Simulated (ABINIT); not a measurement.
## Short convergence ladders for Tl (P-3m1, 2 atoms in the cell)

```
Tl
1.0
    1.72481    -2.98746     0.00000
    1.72481     2.98746     0.00000
    0.00000     0.00000     5.50344
Tl
2
Direct
  0.33333   0.66667   0.25909
  0.66667   0.33333   0.75000
```

Base method: PBE, norm-conserving pseudopotentials (PseudoDojo nc-sr-05 PBE standard) (plane waves; ABINIT).

Base settings: pseudos = [Tl.upf]; ecut = 60 Ry; occopt = 7; tsmear = 0.1 eV; ngkpt = 5 5 3; nshiftk = 1; shiftk = 0 0 0; potentials = PseudoDojo nc-sr-05 PBE standard; nband = 18; kptopt = 2.

The count of work is k-points × plane waves × bands × iterations; it is no time. Core times come from one kind of shared machine, to one figure; runs under 30 s give none.

**The k-point mesh**

The second cell is the first with its lattice scaled by 0.98.

Only quantities that move along the ladder and can be compared are tabulated.

```csv
ngkpt,free energy less the last step's (meV/atom),energy of the compressed cell less the first (meV/atom),pressure (GPa),largest difference of a force vector from the last step's (eV/Å),count of work / last,core time / last (rough)
2 2 1,153.36,151.89,12.20,0.096,0.029,–
2 2 2,-664.90,25.98,1.06,0.008,0.058,–
3 3 2,339.29,49.34,3.30,0.059,0.12,0.1
5 5 3,-2.61,51.85,3.49,0.062,0.50,0.3
6 6 4,0.00,49.55,3.30,0.000,1.0,1
```

Coarsest ngkpt that holds the free energy within 5 meV/atom: not settled: the last two steps still differ by 2.6 meV/atom, over half the tolerance, so the ladder does not show it.

Coarsest ngkpt that holds the energy of the compressed cell less the first within 2 meV/atom: not settled: the last two steps still differ by 2.3 meV/atom, over half the tolerance, so the ladder does not show it.

Coarsest ngkpt that holds the pressure within 0.5 GPa of the last step, with all finer ones: 3 3 2, at 0.12 of the last step's count of work and about 0.1 of the last step's time; the step before is off by 2.2 GPa.

**Shifted k-point meshes**

In this ladder: shiftk = 0.5 0.5 0.5.

Only quantities that move along the ladder and can be compared are tabulated.

```csv
ngkpt,free energy less the last step's (meV/atom),pressure (GPa),largest difference of a force vector from the last step's (eV/Å),count of work / last
2 2 1,133.54,3.78,1.318,0.017
2 2 2,523.93,4.67,0.161,0.031
3 3 2,79.70,3.60,0.190,0.063
8 8 4,0.00,3.35,0.000,1.0
```

Coarsest ngkpt that holds the free energy within 5 meV/atom: not settled: the last two steps still differ by 80 meV/atom, over half the tolerance, so the ladder does not show it.

Coarsest ngkpt that holds the pressure within 1 GPa of the last step, with all finer ones: 3 3 2, at 0.063 of the last step's count of work; the step before is off by 1.3 GPa.

Coarsest ngkpt that holds the forces within 0.02 eV/Å: not settled: the last two steps still differ by 0.19 eV/Å, over half the tolerance, so the ladder does not show it.

On the base run: the starting cell has typed, rounded lattice constants, without a prior relaxation at this level. Its lattice was rescaled by up to half a per cent. One atom was moved a little off its site on purpose. In the base run, with a pressure of about 3 GPa the cell is away from its equilibrium volume at this level. Without a gap this mesh is coarse (it stands for a supercell whose shortest vector is 17 Å).
